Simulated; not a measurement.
# ZrB2 under a change: uniaxial strain ε_xx = −2.00 %

Consider ZrB₂ (space group P6/mmm, No. 191; a = 3.171 Å, c = 3.542 Å; relaxed with 0.1 eV smearing). Axes: x lies along a and z along c of the hexagonal cell.

It is then changed as follows: the cell is compressed by 2.00 % along x with no lateral relaxation, atoms relaxed at fixed cell.

Method: PBE (PAW, spin-orbit coupling left out). k-mesh 21×21×16 (Γ-centred); smearing 0.1 eV (Fermi–Dirac).

The volume per atom drops by 0.206 Å³ to 10.08 Å³ and the space group becomes Cmmm (No. 65) (base: P6/mmm (No. 191)). The shortest interatomic distance falls by 0.029 Å (1.831 Å → 1.802 Å) and the energy rises by 7.5 meV/atom. The pressure (mean of the normal stresses, compression positive) goes from zero to 5.2 GPa and the band gap stays zero. The stress (xx, yy, zz, yz, xz, xy; compression positive) amounts to (12.0, 1.2, 2.6, 0.0, 0.0, 0.0) GPa.

Final structure:

```
CELL_PARAMETERS angstrom
      3.10800     0.00000     0.00000
     -1.55400     2.74654     0.00000
      0.00000     0.00000     3.54182
ATOMIC_POSITIONS crystal
  Zr 0.00000 0.00000 0.00000
  B  0.66692 0.33385 0.50000
  B  0.33308 0.66615 0.50000
```

No phonon test of stability was made. All final runs are without spin polarisation.
